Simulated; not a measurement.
Reference: LiNbO₃ (R3c), PBEsol, rigid bands (plane waves, PAW, scalar-relativistic); axes and stresses refer to this cell.

```
CELL_PARAMETERS angstrom
      2.56719     1.48217     4.60837
     -2.56719     1.48217     4.60837
      0.00000    -2.96434     4.60837
ATOMIC_POSITIONS crystal
  Li 0.28077 0.28077 0.28077
  Li 0.78077 0.78077 0.78077
  Nb 0.99840 0.99840 0.99840
  Nb 0.49840 0.49840 0.49840
  O  0.10932 0.35999 0.71862
  O  0.71862 0.10932 0.35999
  O  0.35999 0.71862 0.10932
  O  0.21862 0.85999 0.60932
  O  0.85999 0.60932 0.21862
  O  0.60932 0.21862 0.85999
```

- hole mass along x = 3.1 mₑ
- electron mass along z = 1.15 mₑ
- electron conductivity mass = 1.64 mₑ

Task: After one change the values are hole mass along x 4.0 mₑ; electron mass along z 1.01 mₑ; electron conductivity mass 1.22 mₑ. Which change was made?
(A) hydrostatic pressure -2 GPa
(B) hydrostatic pressure 15 GPa
(C) hydrostatic pressure 5 GPa

Result: B, hydrostatic pressure 15 GPa

Masses are for dilute carriers at 300 K, harmonic means over directions unless an axis is named. Spin-orbit coupling is left out unless a row names it. Stresses and pressures are the targets of the relaxation.  The structure type is held under load, also where the real crystal would transform.
